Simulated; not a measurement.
An armchair MoS2 nanoribbon, N = 11, bare edges, off equilibrium:

```yaml
crystal:
  lattice:
    - [27.00000, 0.00000, 0.00000]
    - [0.00000, 14.50000, 0.00000]
    - [0.00000, 0.00000, 5.50792]
  atoms:
    - { symbol: S, position: [0.20556, 0.39264, 0.66667] }
    - { symbol: Mo, position: [0.20556, 0.50000, 0.33333] }
    - { symbol: S, position: [0.20556, 0.60736, 0.66667] }
    - { symbol: S, position: [0.26444, 0.39264, 0.16667] }
    - { symbol: Mo, position: [0.26444, 0.50000, 0.83333] }
    - { symbol: S, position: [0.26444, 0.60736, 0.16667] }
    - { symbol: S, position: [0.32333, 0.39264, 0.66667] }
    - { symbol: Mo, position: [0.32333, 0.50000, 0.33333] }
    - { symbol: S, position: [0.32333, 0.60736, 0.66667] }
    - { symbol: S, position: [0.38222, 0.39264, 0.16667] }
    - { symbol: Mo, position: [0.38222, 0.50000, 0.83333] }
    - { symbol: S, position: [0.38222, 0.60736, 0.16667] }
    - { symbol: S, position: [0.44111, 0.39264, 0.66667] }
    - { symbol: Mo, position: [0.44111, 0.50000, 0.33333] }
    - { symbol: S, position: [0.44111, 0.60736, 0.66667] }
    - { symbol: S, position: [0.50000, 0.39264, 0.16667] }
    - { symbol: Mo, position: [0.50000, 0.50000, 0.83333] }
    - { symbol: S, position: [0.50000, 0.60736, 0.16667] }
    - { symbol: S, position: [0.55889, 0.39264, 0.66667] }
    - { symbol: Mo, position: [0.55889, 0.50000, 0.33333] }
    - { symbol: S, position: [0.55889, 0.60736, 0.66667] }
    - { symbol: S, position: [0.61778, 0.39264, 0.16667] }
    - { symbol: Mo, position: [0.61778, 0.50000, 0.83333] }
    - { symbol: S, position: [0.61778, 0.60736, 0.16667] }
    - { symbol: S, position: [0.67667, 0.39264, 0.66667] }
    - { symbol: Mo, position: [0.67667, 0.50000, 0.33333] }
    - { symbol: S, position: [0.67667, 0.60736, 0.66667] }
    - { symbol: S, position: [0.73556, 0.39264, 0.16667] }
    - { symbol: Mo, position: [0.73556, 0.50000, 0.83333] }
    - { symbol: S, position: [0.73556, 0.60736, 0.16667] }
    - { symbol: S, position: [0.79444, 0.39264, 0.66667] }
    - { symbol: Mo, position: [0.79444, 0.50000, 0.33333] }
    - { symbol: S, position: [0.79444, 0.60736, 0.66667] }
```

Calculation: PBE (plane waves to 420 eV, PAW). Mesh 1×1×6. No spin polarisation, so a magnetic state wasn't tested. Periodic along z alone, with about 11 Å of vacuum beside it. An idealised model, cut from the flat sheet. Values not marked SOC lack spin–orbit coupling. Fermi–Dirac width 0.02 eV.

Problem. What forces act on the atoms (eV/Å, in the order given)?

Solution. 
```json
[
 {"atom": "S1", "Fx": "-0.416", "Fy": "0.647", "Fz": "-0.854"},
 {"atom": "Mo2", "Fx": "1.867", "Fy": "0.000", "Fz": "1.554"},
 {"atom": "S3", "Fx": "-0.416", "Fy": "-0.647", "Fz": "-0.854"},
 {"atom": "S4", "Fx": "-0.499", "Fy": "0.221", "Fz": "-0.051"},
 {"atom": "Mo5", "Fx": "-0.447", "Fy": "0.000", "Fz": "0.405"},
 {"atom": "S6", "Fx": "-0.499", "Fy": "-0.221", "Fz": "-0.051"},
 {"atom": "S7", "Fx": "0.072", "Fy": "-0.113", "Fz": "0.014"},
 {"atom": "Mo8", "Fx": "0.098", "Fy": "0.000", "Fz": "-0.163"},
 {"atom": "S9", "Fx": "0.072", "Fy": "0.113", "Fz": "0.014"},
 {"atom": "S10", "Fx": "-0.030", "Fy": "-0.139", "Fz": "0.033"},
 {"atom": "Mo11", "Fx": "0.080", "Fy": "0.000", "Fz": "-0.123"},
 {"atom": "S12", "Fx": "-0.030", "Fy": "0.139", "Fz": "0.033"},
 {"atom": "S13", "Fx": "0.003", "Fy": "-0.150", "Fz": "0.005"},
 {"atom": "Mo14", "Fx": "-0.036", "Fy": "0.000", "Fz": "0.049"},
 {"atom": "S15", "Fx": "0.003", "Fy": "0.150", "Fz": "0.005"},
 {"atom": "S16", "Fx": "0.000", "Fy": "-0.146", "Fz": "-0.006"},
 {"atom": "Mo17", "Fx": "0.000", "Fy": "0.000", "Fz": "-0.018"},
 {"atom": "S18", "Fx": "0.000", "Fy": "0.146", "Fz": "-0.006"},
 {"atom": "S19", "Fx": "-0.003", "Fy": "-0.150", "Fz": "0.005"},
 {"atom": "Mo20", "Fx": "0.036", "Fy": "0.000", "Fz": "0.049"},
 {"atom": "S21", "Fx": "-0.003", "Fy": "0.150", "Fz": "0.005"},
 {"atom": "S22", "Fx": "0.030", "Fy": "-0.139", "Fz": "0.033"},
 {"atom": "Mo23", "Fx": "-0.080", "Fy": "0.000", "Fz": "-0.123"},
 {"atom": "S24", "Fx": "0.030", "Fy": "0.139", "Fz": "0.033"},
 {"atom": "S25", "Fx": "-0.072", "Fy": "-0.113", "Fz": "0.014"},
 {"atom": "Mo26", "Fx": "-0.098", "Fy": "0.000", "Fz": "-0.163"},
 {"atom": "S27", "Fx": "-0.072", "Fy": "0.113", "Fz": "0.014"},
 {"atom": "S28", "Fx": "0.499", "Fy": "0.221", "Fz": "-0.051"},
 {"atom": "Mo29", "Fx": "0.447", "Fy": "0.000", "Fz": "0.405"},
 {"atom": "S30", "Fx": "0.499", "Fy": "-0.221", "Fz": "-0.051"},
 {"atom": "S31", "Fx": "0.416", "Fy": "0.647", "Fz": "-0.854"},
 {"atom": "Mo32", "Fx": "-1.867", "Fy": "0.000", "Fz": "1.554"},
 {"atom": "S33", "Fx": "0.416", "Fy": "-0.647", "Fz": "-0.854"}
]
```
